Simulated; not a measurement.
The reference is BAs in the zinc blende structure (space group F-43m, No. 216; a = 4.784 Å).

The other end (x = 1) is BP in the zinc blende structure (space group F-43m, No. 216): 11.67 Å³/atom, gap 1.41 eV.

Calculations: Kohn–Sham DFT with the r2SCAN functional, run with PAW and 500 eV plane waves, scalar-relativistic without spin-orbit coupling.

Base values:

- Band gap: 1.38 eV
- Valence-band top at Γ: 0.00, 0.00, 0.00 eV

Perturbation: a fraction x = 0.333 of the As sites is given to P, ordered in a cell of 6 atoms (starting symmetry Imm2) and fully relaxed.

Tabulated Pauling electronegativity and covalent radius: As 2.18, 1.19 Å; P 2.19, 1.07 Å.

Starting cell:

```
CELL_PARAMETERS angstrom
      0.00000    -2.35215    -2.35215
     -4.70431     0.00000     0.00000
      2.35215     4.70431    -2.35215
ATOMIC_POSITIONS crystal
  As 0.50000 0.25000 0.00000
  As 0.83333 0.58333 0.66667
  P  0.16667 0.91667 0.33333
  B  0.00000 0.00000 0.00000
  B  0.33333 0.33333 0.66667
  B  0.66667 0.66667 0.33333
```

Question: How does this affect the band gap, hole mass and valence-band top at Γ?

Answer: The band gap drops by 0.07 eV, from 1.38 eV to 1.31 eV; the hole mass is 0.13 mₑ along a, 2.0 mₑ along b, 0.23 mₑ along c (at Γ; axes of the conventional orthorhombic cell, a = 3.32 Å, b = 9.97 Å, c = 4.70 Å, not the vectors of the starting cell); the valence-band top at Γ (three highest levels, from the VBM) becomes 0.00, -0.08, -0.08 eV (base: 0.00, 0.00, 0.00 eV).

These are small ordered cells, not random alloys; other orderings at the same x differ. Masses are band curvatures over ±0.01 Å⁻¹ around the edge. Whether these cells are dynamically stable was not tested.
